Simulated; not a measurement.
Start from MoS2 in the 3R-MoS2 type structure (space group R3m, No. 160; a = 3.1752 Å, c = 18.5848 Å (hexagonal axes); layered, stacked along the Cartesian z axis).

All numbers come from plane-wave PAW DFT at the r2SCAN+rVV10 level (unnamed code 500 eV), spin-orbit coupling left out.

Before the change:

The gap character is indirect, T → k = (0.167, -1/2, -0.167) in the run's primitive reciprocal basis and the width of the top valence band is 1.81 eV. The smallest direct gap is 1.79 eV.

One thing is altered: an isotropic linear strain of −2.53 %; the atoms relax in the strained cell.

Task: What happens to the gap character?

Result: The gap character goes from indirect, T → k = (0.167, -1/2, -0.167) in the run's primitive reciprocal basis to indirect, T → Γ–S₀ (56 % along).

Task: Predict the new width of the top valence band.

Result: The width of the top valence band goes up by 0.12 eV to 1.93 eV.

Task: How does this affect the smallest direct gap?

Result: The smallest direct gap increases by 0.31 eV to 2.10 eV.

Task: Predict the new largest internal atomic displacement.

Result: The largest internal atomic displacement comes out as 0.061 Å.

No phonon test of stability was made.
